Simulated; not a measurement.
**How far PBE and r2SCAN part for B, strain tensor (xx, yy, zz, yz, xz, xy) = (+0.17, +1.70, −1.11, +0.23, +0.15, +0.08) %**

Consider B (space group R-3m, No. 166; a = 4.8985 Å, c = 12.5455 Å (hexagonal axes)). Axes: x lies along a and z along c of the hexagonal cell.

(Cell as relaxed with PBE.)

Levels (PAW, earlier PAW set): PBE (420 eV, without spin-orbit coupling); r2SCAN (500 eV, no SOC).

Each level relaxes its own structure.

| base | PBE | r2SCAN |
|---|---|---|
| volume per atom | 7.24 Å³ | 7.22 Å³ |
| lattice parameter a | 4.898 Å | 4.898 Å |
| band gap | 1.45 eV | 1.62 eV |

Now apply this change: strain tensor (xx, yy, zz, yz, xz, xy) = (+0.17, +1.70, −1.11, +0.23, +0.15, +0.08) %; the atoms relax in the strained cell.

| quantity | PBE | r2SCAN |
|---|---|---|
| shift of the gap caused by the change | +0.12 eV | … |
| band gap | 1.57 eV | … |

Question: Predict the r2SCAN column.

Answer: 
- shift of the gap caused by the change, r2SCAN: +0.13 eV
- band gap, r2SCAN: 1.75 eV

PBE's band gap lies 0.175 eV below r2SCAN's. Neither level is exact; r2SCAN is the comparison here, not a measurement.

Whether these cells are dynamically stable was not tested.
